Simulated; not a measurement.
Take Cu$_{2}$SiSe$_{3}$ (space group Cc, No. 9; a = 6.744 Å, b = 11.833 Å, c = 6.769 Å, α = γ = 90.00°, β = 108.58°; a cell from a computed database, its experimental status unchecked) as the base.

(Cell as relaxed with PBE.)

Levels (PAW): PBE (420 eV, no spin-orbit coupling); PBEsol (420 eV, spin-orbit coupling left out).

Each level relaxes its own structure.

```json
[
 {"quantity": "volume per atom", "PBE": "21.34 Å³", "PBEsol": "…"},
 {"quantity": "space group", "PBE": "Cc (No. 9)", "PBEsol": "…"}
]
```

Problem. Predict the PBEsol column.

Solution. 
- volume per atom, PBEsol: 20.26 Å³
- space group, PBEsol: Cc (No. 9)

PBE's volume per atom lies 1.08 Å³ above PBEsol's (5.3 %); the two agree on the space group. Neither level is exact; PBEsol is the comparison here, not a measurement.

No phonon test of stability was made. The final runs are not spin-polarised.
